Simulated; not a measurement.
# W with two functionals, strain tensor (xx, yy, zz, yz, xz, xy) = (+1.25, −0.20, +0.10, +0.18, +0.64, −0.01) %

Base system: W in the bcc (W type) structure (space group Im-3m, No. 229; a = 3.1838 Å; relaxed with 0.1 eV smearing). Axes: x, y, z lie along the cube axes.

(Cell as relaxed with PBE.)

Levels (PAW): PBE (420 eV, spin-orbit coupling left out); r2SCAN (500 eV, spin-orbit coupling left out).

Each level relaxes its own structure.

```json
[
 {"base": "volume per atom", "PBE": "16.14 Å³", "r2SCAN": "15.91 Å³"},
 {"base": "lattice parameter a", "PBE": "3.184 Å", "r2SCAN": "3.169 Å"},
 {"base": "band gap", "PBE": "zero", "r2SCAN": "zero"}
]
```

One thing is altered: strain tensor (xx, yy, zz, yz, xz, xy) = (+1.25, −0.20, +0.10, +0.18, +0.64, −0.01) %, atoms relaxed at fixed cell.

```json
[
 {"quantity": "shortest interatomic distance", "PBE": "2.753 Å", "r2SCAN": "2.740 Å"},
 {"quantity": "band gap", "PBE": "zero", "r2SCAN": "zero"},
 {"quantity": "stress (xx, yy, zz, yz, xz, xy; compression positive)", "PBE": "(-5.9, -1.6, -2.5, -0.5, -1.7, 0.0) GPa", "r2SCAN": "(-6.4, -1.5, -2.6, -0.5, -1.9, 0.1) GPa"},
 {"quantity": "energy relative to the base (free energy F)", "PBE": "+4.9 meV/atom", "r2SCAN": "+5.2 meV/atom"}
]
```

PBE's shortest interatomic distance lies 0.013 Å above r2SCAN's (0.5 %); PBE's energy relative to the base lies 0.3 meV/atom below r2SCAN's; the two agree on the band gap. Neither level is exact; r2SCAN is the comparison here, not a measurement.

Whether these cells are dynamically stable was not tested. The final runs are not spin-polarised.
